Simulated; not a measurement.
A geometry from early in the relaxation of a constructed model of the (100) surface of fcc Al, a layer of Hf in place of the second plane (bottom of the slab: a bare face, its two planes held).

```
CELL_PARAMETERS angstrom
      2.85810     0.00000     0.00000
      0.00000     2.85810     0.00000
      0.00000     0.00000    27.00000
ATOMIC_POSITIONS crystal
  Al 0.50000 0.50000 0.30087
  Al 0.00000 0.00000 0.37572
  Al 0.50000 0.50000 0.45306
  Al 0.00000 0.00000 0.53078
  Hf 0.50000 0.50000 0.61158
  Al 0.00000 0.00000 0.69191
```

Model: 6-atom slab, 10.8 Å thick at the start, 13x13x1 mesh, Fermi-Dirac 0.1 eV, dipole correction, one frame; held to the start's symmetry, so lower structures may exist; no spin, no spin-orbit, no U.

Problem. Which of the free atoms feel forces over three tenths of the largest in PBE run with an electronic-structure code, and what are they? Held atoms (counted from 1): 1, 2.

Solution. 

```tsv
atom	Fx (eV/Å)	Fy	Fz
Hf5	0.00	0.00	0.16
Al3	0.00	0.00	0.14
Al4	0.00	0.00	-0.14
Al6	0.00	0.00	-0.13
```
